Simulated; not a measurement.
Surface dipole of O on the unreconstructed (0001) surface of hcp Co, ferromagnetic against coverage, at the site 'hollow Co-Co-Co over Co at depth 2.0 Å', the lowest in the largest cell among the sites where it stayed whole and in place in three cells or more (slabs this thin don't tell apart sites within some 0.05 eV). Each cell holds one O; the change of the work function counts from the clean slab in the same cell, the adsorption energy from ½ O2(g) (no zero-point or thermal terms).

The numbers are results of PBE (plane waves to 420 eV, PAW), not measurements.

Slabs of 4 planes (6.0 Å), the lower half held, dipole-corrected, Fermi-Dirac smearing 0.1 eV, no spin-orbit coupling.

```tsv
area an adsorbate A (Å²)	k-mesh	Δφ (eV)	E_ads (eV)	height (Å)	moment of the cell (μB)
21.5	7x7	0.50	-2.60	1.13	26.63
10.8	7x14	1.09	-2.21	1.10	12.79
5.4	14x14	1.63	-1.61	1.05	5.30
```

Q: Work out the dipole that each adsorbate adds along the outward normal, from the Helmholtz relation, and say how it changes with coverage.

A: A sheet of dipoles p at n = 1/A per area shifts the vacuum level, Δφ = −e n p/ε₀, so p = −ε₀ A Δφ/e with ε₀ = 0.005526 e/(V·Å) and 1 e·Å = 4.803 D. A = 21.5 Å²: p = -0.059 e·Å = -0.29 D. A = 10.8 Å²: p = -0.065 e·Å = -0.31 D. A = 5.4 Å²: p = -0.049 e·Å = -0.23 D. The dipole points into the surface at the lowest coverage (positive end inward, raising the work function) and keeps 82 % of that size in the densest layer.

Topping's model of dipoles that weaken each other is not fitted: it wants three cells n × n with a clear dipole that keeps its sign and shrinks with coverage.

Binding. From the thinnest to the densest layer E_ads moves by 0.99 eV: binding is weaker in the densest layer. The k-meshes are equally dense in all three cells, but the slabs are thin, which leaves some hundredths of an eV open. In the densest layer the top Co plane nearly loses its moment (0.25 μB an atom, against 1.7 to 1.8 μB in the planes below), so that its dipole and binding belong to a surface in another magnetic state.
